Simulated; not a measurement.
The parent structure is AlAs in the zinc blende structure (space group F-43m, No. 216; a = 5.7281 Å). Axes: x, y, z lie along the cube axes.

All numbers come from PBE (PAW, without spin-orbit coupling), earlier PAW set.

Before the change:

```
Quantity               Value
-------------------  -------
Band gap             1.50 eV
Smallest direct gap  1.78 eV
```

One thing is altered: a free-standing slab of 5 layers (10 atoms, 2 a layer) is cut normal to [110], with 15 Å of vacuum and the in-plane cell held at bulk.

Question: How does this affect the change of the spacing d23 from its bulk value of 2.025 Å?

Answer: The change of the spacing d23 from its bulk value of 2.025 Å is +1.8 %.

Question: Estimate the effect on the band gap.

Answer: The band gap shrinks by 0.68 eV, from 1.50 eV to 0.82 eV.

Question: Predict the new smallest direct gap.

Answer: The smallest direct gap decreases by 0.46 eV (1.78 eV → 1.32 eV).

No phonon test of stability was made.
